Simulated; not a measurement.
Pressure series in WO3

Take WO3 (space group Cmcm, No. 63; a = 5.4539 Å, b = 5.4743 Å, c = 7.4603 Å; a cell from a computed database, its experimental status unchecked) as the base.

Cell and atoms are relaxed at each pressure.

Calculations: PBEsol/PAW, no SOC.

Notes on the quantities. enthalpy: H = E + PV relative to the base's energy.

```json
[
 {"variant": "base", "enthalpy": "–", "density": "6.91 g/cm³", "band gap": "1.35 eV"},
 {"variant": "pressure −1 GPa", "enthalpy": "-0.09 eV/atom", "density": "6.87 g/cm³", "band gap": "1.37 eV"},
 {"variant": "pressure 0.3 GPa", "enthalpy": "+0.03 eV/atom", "density": "6.93 g/cm³", "band gap": "1.34 eV"},
 {"variant": "pressure 0.7 GPa", "enthalpy": "+0.06 eV/atom", "density": "…", "band gap": "1.34 eV"},
 {"variant": "pressure 1.5 GPa", "enthalpy": "+0.13 eV/atom", "density": "6.98 g/cm³", "band gap": "1.32 eV"},
 {"variant": "pressure 3 GPa", "enthalpy": "+0.26 eV/atom", "density": "7.03 g/cm³", "band gap": "1.30 eV"},
 {"variant": "pressure 5 GPa", "enthalpy": "+0.43 eV/atom", "density": "7.11 g/cm³", "band gap": "1.28 eV"},
 {"variant": "pressure 7.5 GPa", "enthalpy": "+0.64 eV/atom", "density": "7.19 g/cm³", "band gap": "1.27 eV"},
 {"variant": "pressure 10 GPa", "enthalpy": "+0.85 eV/atom", "density": "7.27 g/cm³", "band gap": "1.26 eV"}
]
```

### Question
What belongs in the blanks?

### Answer

- pressure 0.7 GPa, density: 6.94 g/cm³

Spin-orbit coupling, missing from the scalar runs, can matter with W. Load acts through the strain it causes; cell and atoms are relaxed under it. Whether these cells are dynamically stable was not tested. No other phases were tried under pressure.
